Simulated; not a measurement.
Start from GaN in the rock salt structure (space group Fm-3m, No. 225).

```xyz
2
Lattice="0.0000 2.1097 2.1097 2.1097 0.0000 2.1097 2.1097 2.1097 0.0000" Properties=species:S:1:pos:R:3 pbc="T T T"
Ga     0.0000     0.0000     0.0000
N      2.1097     2.1097     2.1097
```

Method: PBEsol/PAW, no spin-orbit coupling.

Base values:

The gap between the host's bands is 0.54 eV and the gap character is indirect, K–Γ (52 % along) → X.

One thing is altered: electron doping at 5.0×10^20 cm⁻³ (0.00939 per cell), with a uniform compensating background at fixed cell and a 300 K Fermi–Dirac width.

### Question
What happens to the Fermi level from band edge, gap between the host's bands and gap character?

### Answer
The Fermi level relative to the doped band's edge (positive inside the band; to 0.05 eV) is +0.40 eV; the gap between the host's bands stays 0.54 eV; the gap character remains indirect, K–Γ (52 % along) → X.

Charged cell with a jellium background: band edges are those of the host's band count, energies are not comparable with the neutral cell, and many-body gap narrowing is missing. Stability against distortions was not tested. This is not the structure that GaN has at room temperature and ambient pressure.
